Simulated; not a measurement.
Input of the mobility step, the program with PBEsol, finite-displacement electron-phonon coupling, linearised Boltzmann equation, Si (Fd-3m). Condition of this run: hydrostatic pressure 9 GPa (the target of the relaxation).

Input:
```
crystal:
  lattice:
    - [0.0, 2.6445287118, 2.6445287118]
    - [2.6445287118, 0.0, 2.6445287118]
    - [2.6445287118, 2.6445287118, 0.0]
  atoms:
    - { symbol: Si, position: [0.0, 0.0, 0.0] }
    - { symbol: Si, position: [0.25, 0.25, 0.25] }
kpoints:
  mp_grid: { grid: [8, 8, 8] }
hamiltonian:
  xc: pbesol
  pseudopotentials: { kind: paw }
scf:
  occupations: { method: fixed }
phonons:
  supercell: [4, 4, 4]
  carrier_mobility: { temperatures: [150, 200, 250, 300, 350, 400, 500, 600] }
```

An excerpt of its output:

```
--- Carrier mobility (electrons): potentials and phonons of a 4×4×4 supercell ---
  scattering by the run's harmonic phonons alone; scattering by impurities, by other carriers and their screening is left out, and so is spin–orbit coupling
  band edge at 7.3548 eV
  valley at (0.0000 0.4327 0.4327), 6 points alike, 0.00 meV above the edge
  a displaced site's charge and quadrupole, each over the dielectric constant: up to 0.000 e and 0.492 e·Å; the charges' sum missed by 0.101 e
  the run chose the mesh 104×104×104 (1.5 steps from a valley's bottom to the thermal energy of 150 K, as the couplings on a denser one leave too little of the memory); type phonons.carrier_mobility.mesh for another
  mobility, cm²/(V·s), of a tensor a third of its trace; what the velocities' spread within the cells of the mesh adds; mean energy transported, in kT; Lorenz number, in (k/e)²:
           mesh  steps/k_T     T (K)         cm⁻³     solution         MRTA        SERTA  in cells    energy    Lorenz
    104×104×104       1.47    150.00          few     7.6329e3     7.6080e3     7.4281e3    8.14 %     1.813     1.442
    104×104×104       1.70    200.00          few     4.1994e3     4.1890e3     4.0998e3    6.21 %     1.744     1.300
    104×104×104       1.90    250.00          few     2.5698e3     2.5649e3     2.5168e3    5.08 %     1.690     1.254
    104×104×104       2.08    300.00          few     1.7025e3     1.6999e3     1.6718e3    4.36 %     1.652     1.255
    104×104×104       2.25    350.00          few     1.1972e3     1.1957e3     1.1783e3    3.85 %     1.626     1.280
    104×104×104       2.40    400.00          few     8.8116e2     8.8027e2     8.6890e2    3.47 %     1.609     1.317
    104×104×104       2.69    500.00          few     5.2780e2     5.2739e2     5.2210e2    2.94 %     1.594     1.406
    104×104×104       2.94    600.00          few     3.4782e2     3.4760e2     3.4498e2    2.57 %     1.596     1.498
       52×52×52       0.74    150.00          few     8.1215e3     8.0930e3     8.0916e3   31.46 %     1.743     1.442
       52×52×52       0.85    200.00          few     4.3440e3     4.3323e3     4.3246e3   24.55 %     1.705     1.307
       52×52×52       0.95    250.00          few     2.6252e3     2.6197e3     2.6138e3   20.34 %     1.667     1.262
       52×52×52       1.04    300.00          few     1.7286e3     1.7257e3     1.7217e3   17.53 %     1.638     1.263
       52×52×52       1.12    350.00          few     1.2118e3     1.2101e3     1.2075e3   15.52 %     1.617     1.287
       52×52×52       1.20    400.00          few     8.9031e2     8.8930e2     8.8762e2   14.01 %     1.603     1.322
       52×52×52       1.34    500.00          few     5.3228e2     5.3182e2     5.3124e2   11.87 %     1.591     1.408
       52×52×52       1.47    600.00          few     3.5051e2     3.5026e2     3.5024e2   10.41 %     1.594     1.498
  SERTA leaves out what is scattered into a state
  not converged in the mesh: from the mesh of half the divisions the mobility moves by up to 6.40 %; 8.1 % of it stand in the velocities' spread within the cells; MRTA moves by up to 6.38 %
  the changes of the potential over all sites missed a rigid shift's by 0.01 % (the site terms' by 0.45 %)
  the long waves of the potentials, up to 0.514 1/Å, are read off 3 elongated supercells
  the phonons are corrected at the wavevectors of the elongated supercells: the repeat alone misses a frequency there by up to 10.22 %, and what leaves one of them out by up to 7.89 %
```

Scattering by harmonic phonons alone: no impurities, screening or carrier-carrier scattering, bands fixed at 0 K. From a coarser fine mesh the values given move by up to 6 %. The mesh was bound by memory.
